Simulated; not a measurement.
Spinel MgAl2O4, space group Fd-3m.

The geometry comes from a PBE relaxation.

```yaml
crystal:
  lattice:
    - [0.00000, 4.08444, 4.08444]
    - [4.08444, 0.00000, 4.08444]
    - [4.08444, 4.08444, 0.00000]
  atoms:
    - { symbol: Mg, position: [0.00000, 0.00000, 0.00000] }
    - { symbol: Mg, position: [0.25000, 0.25000, 0.25000] }
    - { symbol: Al, position: [0.62500, 0.12500, 0.62500] }
    - { symbol: Al, position: [0.12500, 0.62500, 0.62500] }
    - { symbol: Al, position: [0.62500, 0.62500, 0.12500] }
    - { symbol: Al, position: [0.62500, 0.62500, 0.62500] }
    - { symbol: O, position: [0.38854, 0.83437, 0.38854] }
    - { symbol: O, position: [0.41563, 0.86146, 0.86146] }
    - { symbol: O, position: [0.38854, 0.38854, 0.83437] }
    - { symbol: O, position: [0.86146, 0.41563, 0.86146] }
    - { symbol: O, position: [0.38854, 0.38854, 0.38854] }
    - { symbol: O, position: [0.86146, 0.86146, 0.86146] }
    - { symbol: O, position: [0.83437, 0.38854, 0.38854] }
    - { symbol: O, position: [0.86146, 0.86146, 0.41563] }
```

All values below come from HSE06 (plane waves to 420 eV, PAW). No spin–orbit coupling. Its k-point mesh 4×4×4, Fermi–Dirac width 0.01 eV. HSE06 ran on meshes of its own (4×4×4); its edges and gaps are taken over the mesh and over extra points off it, mostly where PBE has its edges.

Q: List the levels next to the gap at (-0.115, 0.000, 0.115) of this cell's own (folded) zone, from the top of the valence band (the table ends after a fixed count of bands, which can cut a degenerate set).

A: 
```csv
band,E − E_v (eV)
v4,-0.481
v3,-0.405
v2,-0.071
v1,0.000
c1,7.434
c2,10.011
c3,10.121
c4,10.245
```
